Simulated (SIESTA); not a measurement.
Several settings converged on a (110) slab of MgSc (cut from a parent of space group no. 221; 8 atoms in the cell)

```
CELL_PARAMETERS angstrom
      3.61443     0.00000     0.00000
      0.00000     5.11158     0.00000
      0.00000     0.00000    21.66731
ATOMIC_POSITIONS crystal
  Mg 0.00000 0.25000 0.32307
  Sc 0.50000 0.75000 0.32307
  Mg 0.00000 0.75000 0.44102
  Sc 0.50000 0.25000 0.44102
  Mg 0.00000 0.25000 0.55898
  Sc 0.50000 0.75000 0.55898
  Mg 0.00000 0.75000 0.67693
  Sc 0.50000 0.25000 0.67693
```

Base method: GGA PBEsol, numerical atomic orbitals DZP, PseudoDojo PBEsol standard norm-conserving potentials (rewritten from UPF to PSML) run with SIESTA 5.4.2.

Base settings: XC.functional = GGA; XC.authors = PBEsol; potentials = PseudoDojo PBEsol standard; PAO.BasisSize = DZP; PAO.EnergyShift = 0.01 Ry; MeshCutoff = 300 Ry; kgrid.MonkhorstPack = 4 3 1; OccupationFunction = MP; OccupationMPOrder = 0; ElectronicTemperature = 0.1 eV.

Core times come from one kind of shared machine, to one figure; runs under 30 s give none. They scatter by as much as they differ between steps, so they show no trend of cost.

**The vacuum**

The mesh stays at the base's, so the ladder's end is converged at best in this setting alone.

Only quantities that move along the ladder and can be compared are tabulated; forces are left out, as grid noise moves with the cell.

| vacuum between outermost atoms (Å) | free energy less the last step's (meV/atom) |
|---|---|
| 3.0 | -326.56 |
| 4.0 | -169.96 |
| 5.0 | -69.39 |
| 6.0 | -17.53 |
| 7.0 | -1.06 |
| 8.0 | 0.35 |
| 10.0 | 0.07 |
| 14.0 | 0.23 |
| 20.0 | 0.09 |
| 30.0 | 0.00 |

Smallest vacuum between outermost atoms (Å) that holds the free energy within 2 meV/atom of the last step, with all finer ones: 7.0; the step before is off by 18 meV/atom.

**The k-point mesh**

Only quantities that move along the ladder and can be compared are tabulated.

| kgrid.MonkhorstPack | free energy less the last step's (meV/atom) | largest difference of a force vector from the last step's (eV/Å) | core time / last (rough) |
|---|---|---|---|
| 2 2 1 | -52.57 | 0.248 | 0.6 |
| 3 2 1 | 51.06 | 0.208 | 0.6 |
| 4 3 1 | 12.30 | 0.025 | 0.4 |
| 5 4 1 | -5.15 | 0.048 | 0.9 |
| 6 4 1 | -3.00 | 0.042 | 0.7 |
| 7 5 1 | -0.73 | 0.012 | 0.4 |
| 8 6 1 | 0.22 | 0.009 | 1.0 |
| 9 7 1 | 0.11 | 0.016 | 1 |
| 12 9 1 | 0.39 | 0.004 | 0.9 |
| 17 12 1 | -0.05 | 0.002 | 0.6 |
| 23 17 1 | 0.00 | 0.000 | 1 |

Coarsest kgrid.MonkhorstPack that holds the forces within 0.02 eV/Å of the last step, with all finer ones: 7 5 1; the step before is off by 0.042 eV/Å.

Coarsest kgrid.MonkhorstPack that holds the free energy within 2 meV/atom of the last step, with all finer ones: 7 5 1; the step before is off by 3.0 meV/atom.

**The cutoff of the real-space grid**

The k-point mesh stays at the base's, so the ladder's end is converged at best in this setting alone.

Only quantities that move along the ladder and can be compared are tabulated.

| MeshCutoff | free energy less the last step's (meV/atom) | largest difference of a force vector from the last step's (eV/Å) | core time / last (rough) |
|---|---|---|---|
| 150 Ry (151 Ry used) | -20.06 | 0.139 | – |
| 180 Ry (190 Ry used) | -12.56 | 0.095 | 0.5 |
| 210 Ry (217 Ry used) | -9.95 | 0.087 | 0.5 |
| 255 Ry (264 Ry used) | -5.09 | 0.024 | 0.6 |
| 300 Ry (308 Ry used) | -2.77 | 0.015 | 0.4 |
| 360 Ry (368 Ry used) | -1.59 | 0.035 | 0.7 |
| 450 Ry (487 Ry used) | -0.64 | 0.001 | 1 |
| 600 Ry (603 Ry used) | 0.00 | 0.000 | 1 |

Coarsest MeshCutoff that holds the forces within 0.02 eV/Å of the last step, with all finer ones: 450 Ry (487 Ry used); the step before is off by 0.035 eV/Å.

State of the free energy at the end of the ladder: still drifting one way, by 1.6 meV/atom over the last two steps, so the last step is no safe reference.

On the base run: the starting cell comes from a database of computed structures (which also holds hypothetical and non-ambient phases and stackings), without a prior relaxation at this level. The slab is cut from that crystal, and its faces are unrelaxed. Its lattice was rescaled by up to half a per cent. Values carry the incompleteness of an atom-centred basis. Without a gap this mesh is coarse (it stands for a supercell whose shortest in-plane vector is 14 Å).
